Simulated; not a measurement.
# Response to strain in RbVN2

The reference is RbVN₂ (space group I-42d, No. 122; a = 5.7385 Å, c = 8.1732 Å; a cell from a computed database, its experimental status unchecked). Axes: x, y, z lie along a, b, c of the conventional cell.

Strains are applied to the cell and any free atomic positions relax; under biaxial strain the out-of-plane vector relaxes too.

Computed with PBEsol, no SOC.

Notes on the quantities. energy relative to the base: free energy F.

```tsv
biaxial strain, plane normal [001], relaxed out of plane (%)	energy relative to the base (meV/atom)
-3.12	11.0
-2.02	?
-1.23	1.6
-1.11	1.3
0	0.0
```

Problem. Fit ΔE = Aε² + Bε³ (ε in %) to the rows shown and predict the withheld row.

Solution. Least squares on the printed values gives A = 1.01 and B = -0.038 meV/atom (largest residual 0.0 meV/atom); this predicts 4.4 meV/atom, and the run gives 4.5 meV/atom, in agreement.

Stability against distortions was not tested. Starting moments died away, wholly or in part, for the base; another magnetic solution may exist. The final runs are not spin-polarised.
